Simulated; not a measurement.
A computed series for Ge: response to strain

Start from Ge in the diamond structure (space group Fd-3m, No. 227).

```
CELL_PARAMETERS angstrom
      0.00000     2.83720     2.83720
      2.83720     0.00000     2.83720
      2.83720     2.83720     0.00000
ATOMIC_POSITIONS crystal
  Ge 0.00000 0.00000 0.00000
  Ge 0.25000 0.25000 0.25000
```

Strains are applied to the cell and any free atomic positions relax.

Computed with DFT with r2SCAN, PAW potentials and a 500 eV plane-wave cutoff, no spin-orbit coupling.

Candidates:
(a) isotropic strain +0.50 %
(b) isotropic strain +2.50 %
(c) isotropic strain +2.00 %
(d) isotropic strain +1.50 %

Notes on the quantities. energy relative to the base: free energy F.

Order them by energy relative to the base, highest first.

(b) isotropic strain +2.50 % (+26 meV/atom), (c) isotropic strain +2.00 % (+17 meV/atom), (d) isotropic strain +1.50 % (+9.5 meV/atom), (a) isotropic strain +0.50 % (+1.1 meV/atom)

The mesh was chosen for an insulator and is coarse for the gapless case. Stability against distortions was not tested.
